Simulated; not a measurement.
## (Y,La)N: La3YN4

A 16-atom cell of (Y,La)N started in the rock salt structure, site fractions Y 0.250, La 0.750, short-range order -0.11 in the first shell of the mixed sites (0 is random, a negative value favours unlike neighbours), space group Cmmm at the end, an ordered arrangement that its symmetry holds.

Values marked by level come from PBE (plane waves to 420 eV, PAW); HSE06 (plane waves to 420 eV, PAW). Geometries and values that name no level are of the first. Scalar-relativistic, without spin–orbit coupling; PBE gaps are too small against experiment. Its k-point mesh 5×5×5, Fermi–Dirac width 0.01 eV. HSE06 ran on meshes of its own (3×3×3); its edges and gaps are taken over the mesh and over extra points off it, mostly where PBE has its edges.

The volume per atom comes out as 17.71 Å³, the La–N bonds comes out as 2.624 Å on average, from 2.608 to 2.667 (36) and the N–Y bonds comes out as 2.556 Å on average, from 2.547 to 2.561 (12). The PBE gap over the mesh and listed points off it is closed or nearly so. The HSE06 gap (3×3×3 mesh) is 0.63 eV.

```yaml
crystal:
  lattice:
    - [0.00000, 5.21706, 5.21706]
    - [5.21361, 0.00336, 5.21370]
    - [5.21361, 5.21370, 0.00336]
  atoms:
    - { symbol: La, position: [0.00000, 0.00000, 0.00000] }
    - { symbol: Y, position: [0.00000, 0.00000, 0.50000] }
    - { symbol: Y, position: [0.00000, 0.50000, 0.00000] }
    - { symbol: La, position: [0.00000, 0.50000, 0.50000] }
    - { symbol: La, position: [0.50000, 0.00000, 0.00000] }
    - { symbol: La, position: [0.50000, 0.00000, 0.50000] }
    - { symbol: La, position: [0.50000, 0.50000, 0.00000] }
    - { symbol: La, position: [0.50000, 0.50000, 0.50000] }
    - { symbol: N, position: [0.24108, 0.25000, 0.25000] }
    - { symbol: N, position: [0.24424, 0.25576, 0.75576] }
    - { symbol: N, position: [0.24424, 0.75576, 0.25576] }
    - { symbol: N, position: [0.24108, 0.75000, 0.75000] }
    - { symbol: N, position: [0.75892, 0.25000, 0.25000] }
    - { symbol: N, position: [0.75576, 0.24424, 0.74424] }
    - { symbol: N, position: [0.75576, 0.74424, 0.24424] }
    - { symbol: N, position: [0.75892, 0.75000, 0.75000] }
```
